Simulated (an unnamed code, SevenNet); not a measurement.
For ZrAl3 (Pm-3m, No. 221, 4 atoms in the cell; start mp-569775; a measured phase of this formula has another space group), the machine-learned potential SevenNet-0 (trained on PBE and PBE+U data) gives:

| Quantity | Result |
|---|---|
| equilibrium lattice constant a | 4.105 Å |
| formation enthalpy | -0.535 eV/atom |

What does PBEsol (unnamed code, PAW) give for the same quantities?


- lattice constant a: 4.072 Å (falls by 0.8 %)
- formation enthalpy: -0.477 eV/atom (moves by +0.058 eV/atom)

Changes are worked out from the printed values.

Unless a cell is named, each level is at its own relaxed cell (SevenNet-0 17.29, PBEsol 16.88 Å³/atom).

Caveats: the relaxation could not lower the start's symmetry, so the cell can be a saddle point above a distorted one (SevenNet-0, PBEsol). The unnamed code's density-functional and Hartree–Fock values are scalar-relativistic unless marked +SOC, with PAW data made under PBE.

A start named mp-… is a Materials Project structure, which need not be a measured phase.
